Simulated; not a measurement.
Consider the energy of the reaction as written. Reaction: 16 cell B + 1/2 O2 (gas) → cell A + Se (P3₁21). The sign is products less reactants.

Cell A: a slab of InSe (P6₃/mmc) cut along (0001), 64 atoms, hexagonal cell of 16.13 Å (225.2 Å²), symmetry P3m1 within 0.02 Å, 5.6 Å thick under 16 Å of vacuum, in-plane vectors held at the crystal's; planes from bottom to top: Se15 | In16O | In16 | Se16; added, foreign or displaced atoms, within the planes: O bound to 3 In at 2.17 Å; the host is a cell whose start was taken from, or built on, an entry of a structure database, and that this text hasn't matched to a measured one; spin state with PBE: run without spin, k-point mesh 2×2×1.
```
CELL_PARAMETERS angstrom
     16.12694     0.00000     0.00000
     -8.06347    13.96634     0.00000
      0.00000     0.00000    21.12043
ATOMIC_POSITIONS crystal
  In 0.16668 0.08337 0.43373
  In 0.16652 0.08304 0.56614
  Se 0.09084 0.17414 0.37336
  Se 0.08259 0.16584 0.62736
  In 0.18261 0.34131 0.43614
  In 0.16968 0.33484 0.56890
  Se 0.09084 0.41669 0.37336
  Se 0.08259 0.41675 0.62736
  In 0.16668 0.58332 0.43373
  In 0.16652 0.58348 0.56614
  Se 0.08373 0.66627 0.37149
  Se 0.08307 0.66693 0.62697
  In 0.16633 0.83317 0.43270
  In 0.16608 0.83304 0.56512
  Se 0.08373 0.91746 0.37149
  Se 0.08307 0.91613 0.62697
  In 0.41627 0.08630 0.43167
  In 0.41642 0.08407 0.56418
  Se 0.33331 0.17414 0.37336
  Se 0.33325 0.16584 0.62736
  In 0.40869 0.34131 0.43614
  In 0.41516 0.33484 0.56890
  O  0.33333 0.41667 0.41164
  Se 0.33333 0.41667 0.63372
  In 0.40869 0.56739 0.43614
  In 0.41516 0.58032 0.56890
  Se 0.33331 0.65916 0.37336
  Se 0.33325 0.66741 0.62736
  In 0.41627 0.82996 0.43167
  In 0.41642 0.83235 0.56418
  Se 0.33357 0.91678 0.37211
  Se 0.33389 0.91695 0.62486
  In 0.66667 0.08333 0.43117
  In 0.66667 0.08333 0.56364
  Se 0.58286 0.16714 0.37032
  Se 0.58343 0.16657 0.62498
  In 0.66370 0.33373 0.43167
  In 0.66593 0.33358 0.56418
  Se 0.57586 0.41669 0.37336
  Se 0.58416 0.41675 0.62736
  In 0.66663 0.58332 0.43373
  In 0.66696 0.58348 0.56614
  Se 0.57586 0.65916 0.37336
  Se 0.58416 0.66741 0.62736
  In 0.66370 0.82996 0.43167
  In 0.66593 0.83235 0.56418
  Se 0.58286 0.91571 0.37032
  Se 0.58343 0.91686 0.62498
  In 0.92004 0.08630 0.43167
  In 0.91765 0.08407 0.56418
  Se 0.83429 0.16714 0.37032
  Se 0.83314 0.16657 0.62498
  In 0.92004 0.33373 0.43167
  In 0.91765 0.33358 0.56418
  Se 0.83322 0.41643 0.37211
  Se 0.83305 0.41611 0.62486
  In 0.91683 0.58367 0.43270
  In 0.91696 0.58392 0.56512
  Se 0.83254 0.66627 0.37149
  Se 0.83387 0.66693 0.62697
  In 0.91683 0.83317 0.43270
  In 0.91696 0.83304 0.56512
  Se 0.83322 0.91678 0.37211
  Se 0.83305 0.91695 0.62486
```

Cell B: a slab of InSe (P6₃/mmc) cut along (0001), 4 atoms, hexagonal cell of 4.03 Å (14.1 Å²), symmetry P-6m2 within 0.02 Å, 5.4 Å thick under 16 Å of vacuum, in-plane vectors held at the crystal's; planes from bottom to top: Se | In × 2 | Se; all atoms within 0.5 Å of the crystal's sites, in a cell too small to show a reconstruction; the host is a cell whose start was taken from, or built on, an entry of a structure database, and that this text hasn't matched to a measured one; spin state with PBE: run without spin, k-point mesh 9×9×1.
```
CELL_PARAMETERS angstrom
      4.03173     0.00000     0.00000
     -2.01587     3.49158     0.00000
      0.00000     0.00000    21.12043
ATOMIC_POSITIONS crystal
  In 0.66667 0.33333 0.43383
  In 0.66667 0.33333 0.56617
  Se 0.33333 0.66667 0.37263
  Se 0.33333 0.66667 0.62737
```

Reference: Se (P3₁21), 3 atoms in the cell, k-point mesh 12×12×8 on the run's own vectors. Conventional cell: a = b = 4.0658 Å, c = 5.1310 Å, α = β = 90.00°, γ = 120.00°.

Reference: an isolated O2 molecule (triplet) in a box of 11 × 11 × 13 Å.

Computed with an electronic-structure code (plane waves, PAW), the program's default PAW set, cutoff 420 eV, 500 eV for r2SCAN. The structures are at rest with PBE+D3(BJ), within the held lattices; other levels are single points on them. HSE06 runs on coarser k-point meshes, mended by the PBE difference between the two meshes. Neutral cells; Fermi-Dirac smearing of at most 0.05 eV in the solids, energies taken to zero width. The lattices are those relaxed with PBE+D3(BJ), so at other levels the solids can be strained, which adds to the spread. Larger cells are relaxed from a start prepared with the learned potential CHGNet, on a coarser mesh till forces fall under 0.03 eV/Å, which some starts already meet. A dispersion term (D3(BJ), or D4 for r2SCAN) was computed beside these levels and is taken off wherever the name lacks it. The PAW files were made for PBE and serve at the other functionals too. Space groups of crystals are read within 0.01 Å. Nuclei at rest; no vibrational terms. Cells are local rest points, mostly with their start's symmetry. Spin-orbit coupling is left out. No correction for cell size. The cells' k-point meshes differ in density, so the last digit is unsettled. Cell A has symmetry P3m1 within 0.02 Å and got no random move, so less symmetric positions, which may lie lower, weren't tried.

**Question.** Predict the value from PBE+D3(BJ).

**Answer.** -1.04 eV, for 16 cell B + 1/2 O2 (gas) → cell A + Se (P3₁21).

**Question.** List the value at the remaining levels and say how far they part.

**Answer.** 
```csv
Functional,value (eV),less PBE+D3(BJ)
PBE,-0.97,0.07
r2SCAN,-0.86,0.18
r2SCAN+D4,-0.92,0.12
HSE06,-0.70,0.34
```

The levels shown span 0.34 eV, from PBE+D3(BJ) (-1.04) to HSE06 (-0.70).

The program is a code for electronic structure.
